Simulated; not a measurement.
Structure of amorphous Si$_{18}$O$_{26}$C$_{12}$H$_{24}$ (periodic cell):

```xyz
80
Lattice="10.3570 0.0000 0.0000 0.0000 10.3570 0.0000 0.0000 0.0000 10.3570" Properties=species:S:1:pos:R:3 pbc="T T T"
Si     1.5142     5.9445     8.0542
Si     2.1457     1.1972     9.8146
Si     2.2964     6.4927     5.4215
Si     5.2152     5.9979     2.2036
Si     4.2828     3.3238     1.1504
Si     1.1669     2.5186     1.9231
Si     0.3114     0.4919     7.4852
Si     5.3676     9.4812     3.7942
Si     6.7118     7.2379     5.1499
Si     1.2795     9.0469     3.8605
Si     3.3079     8.2556     1.6794
Si     2.3933     3.4582     9.1703
Si     9.8027     4.6783     6.0825
Si     7.9717     6.1004     6.9276
Si    10.3527     8.7286     1.2446
Si     9.5416     8.0528     8.6923
Si     9.0463     3.3188     3.5137
Si     7.4559     7.8101     2.9369
O      5.7968     8.6521     5.1839
O      9.0905     8.2985     2.5066
O      8.3758     3.8484     2.0983
O      4.0661     6.8051     1.3656
O      0.5546     7.2642     8.2808
O      3.3750     5.8111     4.2941
O      3.2568     7.1980     6.5728
O      6.7533     5.1564     7.6847
O      8.2956     7.1150     8.1858
O      9.3048     4.6286     4.4800
O      0.0905     0.0100     1.0242
O      6.7749     6.6177     2.0009
O      3.7381     0.7597     9.6860
O      3.6486     3.9503    10.1231
O      5.5923     5.9733     4.9974
O      1.3006     4.7233     9.1545
O      6.5772     3.4101     6.2430
O      0.0935     2.1831     7.4575
O      0.1083     2.5617     3.1912
O      9.5288     8.1098    10.3379
O      1.3173     7.5548     4.7288
O      4.0432     8.8891     3.0405
O      6.6394     1.7474     1.2655
O      1.4344     0.2889     8.6572
O      6.6468     9.2300     2.7568
O      5.3605     4.4672     1.6573
C      5.3674     1.8556     0.7375
C      1.3158     0.7907     1.1492
C      9.5727     2.9301     6.7293
C      3.2473     6.6709     7.9216
C      9.6638     9.1164     3.7084
C      2.9191     3.0072     2.4139
C      4.6849     6.0246     3.9741
C      1.4936     8.0815     2.0371
C      9.2247     9.7730     7.9785
C      4.9673     0.8663    10.2692
C      6.2428     3.9969     7.2504
C      1.2339     5.2366     6.3278
H      9.2592     8.6332     4.6108
H      3.2882     2.2800     3.1564
H      5.1939     0.5483     4.1138
H      3.4099     7.5068     8.6168
H      0.6553     3.4859     0.9085
H      2.0432     0.2699     1.7982
H      2.7928     3.9614     2.9568
H      8.6446    10.2912     8.7620
H      1.7928     4.2824     6.3574
H      5.4690     3.6306     7.9507
H      8.1511     2.3207     4.1309
H      9.2319    10.1169     3.5925
H      7.9762     4.7341     2.0532
H      8.5403     9.6499     7.1236
H      4.0747     5.9594     8.0630
H      2.9579     3.3542     7.7834
H      1.2880     7.0281     2.2901
H      7.0078     2.6302     1.4889
H      8.6024     2.4551     6.5459
H      5.6428     0.0573     9.9808
H      3.6254     9.1107     0.5233
H      5.0934     1.2586     6.6792
H      0.8466     0.1290     6.1479
H      4.6615     0.7694     7.0528
```

Calculation: PBE, scalar-relativistic without spin-orbit coupling (plane waves to 420 eV, PAW). In the spin-polarised cell the level spacing at the Fermi energy can part levels of unlike spin.

A CHGNet melt-quench gave the starting glass, which DFT then relaxed. O atoms were pushed apart under 1.9 Å during the dynamics, to hinder bonds among them. The hot cell started wider than the set density and was brought back towards it in steps. It is the lowest in DFT energy of 2 quenches. It is a model cell: composition and starting density were chosen by hand, and all elements were melted together. No dispersion term was used. Its density started from a set value of 1.50 and ended at 1.63 g/cm³. The simulated quench (nominally 500 K/ps over its main leg) is rapid and tends to freeze in more defects than a deposited or slowly cooled glass has. Values belong to this one cell and scatter from quench to quench. The volume was free in the relaxation, at fixed shape. Stress components on the final sampling reach 1.1 GPa.

Cut-offs for bonds: Si-Si 2.60 Å, Si-O 2.00 Å, Si-C 2.19 Å, Si-H 1.70 Å, O-O 1.58 Å, O-C 1.74 Å, O-H 1.18 Å, C-C 1.78 Å, C-H 1.32 Å, H-H 0.90 Å. Two cations that share two anions don't count as bonded, nor two that share one unless they lie closer than Si-Si 2.38 Å, Si-C 2.00 Å, C-C 1.63 Å.

Q: Give the coordination numbers, mean bond lengths and angles.

A: 
```yaml
Mean coordination of Si: 3.94 (1 with 3, 17 with 4)
Mean coordination of O: 2.00 (1 with 1, 24 with 2, 1 with 3)
Mean coordination of C: 3.58 (5 with 3, 7 with 4)
Mean coordination of H: 1.00 (24 with 1)
Mean Si-O bond: 1.666 Å (spread 0.040 Å, 40 counted)
Mean Si-C bond: 1.895 Å (spread 0.056 Å, 17 counted)
Mean C-H bond: 1.101 Å (spread 0.004 Å, 14 counted)
Mean O-C bond: 1.386 Å (spread 0.086 Å, 10 counted)
Bond angle at Si: mean 108.9°, spread 7.4°
Bond angle at O: mean 129.4°, spread 13.4°
Bond angle at C: mean 112.0°, spread 8.4°
```

Q: Which atoms depart from the most common coordination of their element?

A: Si10 has 3 (O39 1.73 Å, C49 1.98 Å, C52 2.07 Å); O20 has 3 (C49 1.56 Å, Si18 1.76 Å, Si15 1.84 Å); O35 has 1 (C55 1.21 Å); C45 has 3 (C54 1.35 Å, O41 1.38 Å, Si5 1.87 Å); C47 has 3 (H75 1.10 Å, O36 1.36 Å, Si13 1.88 Å); C51 has 3 (O24 1.37 Å, O33 1.37 Å, Si4 1.85 Å); C54 has 3 (H76 1.09 Å, C45 1.35 Å, O31 1.36 Å); C55 has 3 (H66 1.11 Å, O35 1.21 Å, O26 1.34 Å).

The cell holds free molecules (1 H2).
